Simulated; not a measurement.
Step 2 of the relaxation of Ti on the Zr site + O vacancy in polar orthorhombic ZrO2, charge 0: positions (Å) and forces (eV/Å). Computed with PBE, PAW (plane waves to 420 eV). 2×2×2 shifted k-points, no spin polarisation. The relaxation began from the geometry relaxed at the charge before, with small random moves.

```
95
Lattice="10.6476 0.0000 0.0000 0.0000 10.1959 0.0000 0.0000 0.0000 10.2564" Properties=species:S:1:pos:R:3:forces:R:3 pbc="T T T"
Ti     0.2551     1.3134     1.2403   -0.6721    0.3183    0.0212
Zr     2.4505     1.3785     3.8631    0.2793   -0.1800    0.1861
Zr     2.7976     3.7243     1.3347    0.2871    0.3928   -0.0305
Zr     5.1472     3.7528     3.9143    0.1455   -0.0075    0.0844
O      0.6627     0.3668     3.0614   -0.1163    0.2317    0.1135
O      1.1568     2.6952     0.0661    0.1664   -0.1187    0.0616
O      1.4390     2.7685     2.6176   -0.2307   -0.2464    0.0668
O      1.9021     0.3807     0.6323    0.4714   -0.1235   -0.1420
O      3.3880     4.7837     3.1387   -0.0201   -0.1265   -0.0270
O      3.8673     2.3854     0.0512   -0.0832    0.0033    0.1922
O      4.1581     2.3770     2.6358   -0.2839    0.1222   -0.2098
O      4.5927     4.7872     0.5690    0.0281   -0.0806   -0.0194
Zr     0.1674     1.3388     6.4572   -0.0066    0.2727    0.0323
Zr     2.4900     1.3776     9.0463    0.0048   -0.0869   -0.2597
Zr     2.8054     3.7373     6.4501    0.0685    0.0790   -0.0194
Zr     5.1706     3.7555     9.0295   -0.0446    0.0708   -0.0631
O      0.7397     0.3161     8.2445    0.0154    0.0186    0.0838
O      1.1921     2.7254     5.2091    0.0169   -0.0595   -0.2473
O      1.4695     2.7225     7.7566   -0.0936   -0.0285    0.1291
O      1.9147     0.3180     5.6602   -0.1177   -0.0330   -0.0059
O      3.3953     4.7846     8.2545    0.0076   -0.0283    0.0280
O      3.8383     2.3594     5.1900   -0.1227    0.0992   -0.0454
O      4.1111     2.3830     7.7598    0.0325    0.0352    0.0659
O      4.5881     4.7732     5.6968    0.0408   -0.0101    0.0265
Zr     0.1640     6.4644     1.3258   -0.0186   -0.1029   -0.0833
Zr     2.4832     6.4618     3.8801    0.1053    0.0126    0.1520
Zr     2.8113     8.8639     1.3320    0.1238   -0.0616    0.1294
Zr     5.1414     8.8330     3.9029   -0.1560    0.0825   -0.0096
O      0.7290     5.4494     3.1232   -0.0728    0.0357    0.0095
O      1.2031     7.8284     0.0554    0.0448    0.1036   -0.0032
O      1.4478     7.8656     2.6178    0.0306   -0.1474    0.0161
O      1.9264     5.4012     0.5671    0.0168    0.0810   -0.0099
O      3.3545     9.8847     3.1491    0.0367   -0.0921   -0.0294
O      3.8515     7.4774     0.0693    0.0212    0.0840   -0.1113
O      4.1175     7.4791     2.6151   -0.0283    0.0143    0.0227
O      4.5750     9.8887     0.5881   -0.0217   -0.0216   -0.0523
Zr     0.1541     6.4478     6.4377    0.0936   -0.1613    0.0592
Zr     2.5053     6.4524     9.0171   -0.0419   -0.0959   -0.0195
Zr     2.8074     8.8496     6.4628    0.0280   -0.0893   -0.1483
Zr     5.1509     8.8517     9.0379   -0.0276   -0.0448   -0.0833
O      0.7318     5.4254     8.2628   -0.0713   -0.0940   -0.0191
O      1.1992     7.8316     5.1826   -0.1590    0.0294   -0.1231
O      1.4483     7.8036     7.7393    0.0639    0.1659    0.0917
O      1.9298     5.4267     5.6928    0.0007    0.0362   -0.0347
O      3.3717     9.8849     8.2729   -0.0186    0.0124    0.0909
O      3.8499     7.4702     5.1871   -0.0125    0.0279    0.0272
O      4.1158     7.4814     7.7524    0.0368    0.0630    0.0501
O      4.5813     9.8617     5.7178    0.0953    0.0136    0.0881
Zr     5.4987     1.3680     1.3278    0.0496   -0.0415    0.1446
Zr     7.7691     1.2724     3.9745   -0.0874    0.2521   -0.1658
Zr     8.1619     3.7314     1.3484    0.1310   -0.1102   -0.1562
Zr    10.4935     3.7407     3.8602    0.2552    0.0153   -0.0830
O      6.0170     0.3169     3.1521   -0.0788   -0.1954   -0.0446
O      6.5434     2.7441     0.0667   -0.1024   -0.1078   -0.0322
O      6.8827     2.6413     2.6281    0.0838    0.1274   -0.0877
O      7.2299     0.3119     0.5644    0.1778    0.0580    0.0210
O      8.7197     4.7359     3.1714    0.1175   -0.1846   -0.2379
O      9.2150     2.3324     0.1361   -0.0202    0.0735    0.3209
O      9.9120     4.8128     0.5113   -0.0493    0.0916    0.3083
Zr     5.4566     1.3433     6.5104   -0.0192    0.0483   -0.3108
Zr     7.8533     1.3604     9.0396   -0.1603    0.2265   -0.0682
Zr     8.1482     3.7387     6.4304    0.0550    0.0254    0.0034
Zr    10.4765     3.7653     9.0262   -0.0371   -0.1403   -0.0708
O      6.0385     0.3406     8.3174    0.0579    0.0700   -0.0803
O      6.4864     2.6818     5.1913    0.0615    0.1315    0.0949
O      6.7893     2.7322     7.7488   -0.0202   -0.1245    0.0966
O      7.2428     0.3086     5.7498   -0.0340   -0.1803    0.2063
O      8.6952     4.7636     8.2712    0.0193    0.0068   -0.1292
O      9.1895     2.3712     5.1069   -0.0397   -0.1099   -0.2104
O      9.4319     2.3660     7.7391    0.1325    0.0201    0.0687
O      9.9348     4.7395     5.7033   -0.1206    0.2482    0.2563
Zr     5.4936     6.4621     1.3132   -0.1288   -0.1753    0.1608
Zr     7.8173     6.4626     3.8770    0.0351   -0.1916    0.0529
Zr     8.1618     8.8935     1.3374   -0.0238   -0.3487   -0.0125
Zr    10.4981     8.8813     3.8686    0.0924   -0.1356    0.1602
O      6.0760     5.3915     3.1141   -0.0618    0.1059   -0.0079
O      6.5104     7.8312     0.0475    0.1675   -0.1401    0.0815
O      6.7813     7.8266     2.6060    0.0831    0.0012    0.0297
O      7.2861     5.4148     0.5877   -0.1912    0.4755   -0.0985
O      8.6803     9.8465     3.1457    0.1719    0.1525    0.1273
O      9.2047     7.5254     0.0666   -0.2015    0.1356    0.0011
O      9.4546     7.4804     2.6208   -0.0498   -0.0235    0.0647
O      9.9819     9.9630     0.5954   -0.2073   -0.0543    0.0703
Zr     5.4788     6.4545     6.4727   -0.0351   -0.0906   -0.0668
Zr     7.8345     6.4542     9.0475    0.0314   -0.1158   -0.1184
Zr     8.1633     8.8044     6.4673   -0.1750    0.0549    0.1354
Zr    10.4891     8.8594     9.0285    0.0631   -0.1495   -0.1155
O      6.0520     5.4364     8.2721    0.0101   -0.0010    0.0547
O      6.5114     7.8081     5.1880    0.1532    0.0151   -0.1325
O      6.7907     7.8156     7.7531   -0.0368    0.0349   -0.0081
O      7.2486     5.4049     5.6791   -0.0098    0.0338    0.0497
O      8.7112     9.8687     8.2847    0.0328   -0.0547    0.0677
O      9.1857     7.4586     5.1905   -0.0189   -0.0122   -0.1197
O      9.4440     7.4685     7.7564    0.0461    0.0412    0.0319
O      9.9010     9.8728     5.7261    0.0392   -0.1237   -0.2834
```

The cell's energy here lies 0.18 eV above the relaxed end, reached after 9 steps.
